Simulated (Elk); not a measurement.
Input and output of a self-consistent single point for KF (I4mm, 2 atoms in the cell) (Elk).

Method of the run: PBE, all-electron FP-LAPW, Elk's shipped species files, default APW+lo basis (Elk 10.2.4).

```
KF
1.0
    0.00000     2.68838     2.68838
    2.68838     0.00000     2.68838
    2.68838     2.68838     0.00000
K F
1 1
Cartesian
  0.00000   0.00000   0.05000
  2.68838   2.68838   2.68838
```

Reference input (self-consistent single point, DFT, PBE, all-electron FP-LAPW, Elk's shipped species files, default APW+lo basis): xctype = 20; rgkmax = 7; stype = 3; swidth = 0.00183747 Ha; ngridk = 4 4 4. This run's input differs from it in these lines:

```diff
@@ -33,3 +33,3 @@
 ngridk
-  4 4 4
+  14 14 14
```

Log, with long lists cut:

```
│ Self-consistent loop started │
│ Loop number : 1 │
 total energy                :     -706.617767772
│ Loop number : 2 │
 total energy                :     -706.544904271
RMS change in Kohn-Sham potential (target) :    1.069670221     (  0.1000000000E-05)
Absolute change in total energy (target)   :   0.7286350089E-01 (  0.1000000000E-03)
│ Loop number : 3 │
 total energy                :     -706.411949682
RMS change in Kohn-Sham potential (target) :    1.029401961     (  0.1000000000E-05)
Absolute change in total energy (target)   :   0.1511704644     (  0.1000000000E-03)
│ Loop number : 4 │
   [... lines left out ...]
Absolute change in total energy (target)   :   0.1330801632E-02 (  0.1000000000E-03)
│ Loop number : 13 │
 total energy                :     -702.208537424
RMS change in Kohn-Sham potential (target) :   0.3612504408E-05 (  0.1000000000E-05)
Absolute change in total energy (target)   :   0.3512309512E-03 (  0.1000000000E-03)
│ Loop number : 14 │
 total energy                :     -702.208534185
RMS change in Kohn-Sham potential (target) :   0.7014757974E-06 (  0.1000000000E-05)
Absolute change in total energy (target)   :   0.9104712774E-04 (  0.1000000000E-03)
Convergence targets achieved

│ Loop number : 15 │

Energies :
 Fermi                       :    -0.182035305996E-01
 total energy                :     -702.208536553

Density of states at Fermi energy :   0.5458432790E-07
 (states/Hartree/unit cell)

Estimated indirect band gap :   0.2282052073
 from k-point      1 to k-point      1
Estimated direct band gap   :   0.2282052073
 at k-point      1

Charges :
 core                        :    12.00000000
 valence                     :    16.00000000
 interstitial                :    1.357902886
 muffin-tins (core leakage)
  species :    1 (K)
   atom    1                 :    17.62355453     (  0.1142785973E-06)
  species :    2 (F)
   atom    1                 :    9.018542589     ( -0.2269295862E-11)
 total in muffin-tins        :    26.64209711
 total calculated charge     :    28.03354623
 total charge                :    28.00000000
 error                       :   0.3354622893E-01

│ Self-consistent loop stopped │
```

The run converged in 15 iterations. The count includes the last loop, which Elk runs after its targets are met. Against the reference run the free energy goes up by 1.5 meV/atom and the gap on the mesh hardly changes (6.208 to 6.210 eV).

The starting cell has typed, rounded lattice constants, without a prior relaxation at this level. Its lattice was rescaled by up to half a per cent. One atom was moved a little off its site on purpose. Values depend on the basis (sphere radii, cutoffs, local orbitals), which need not be converged.
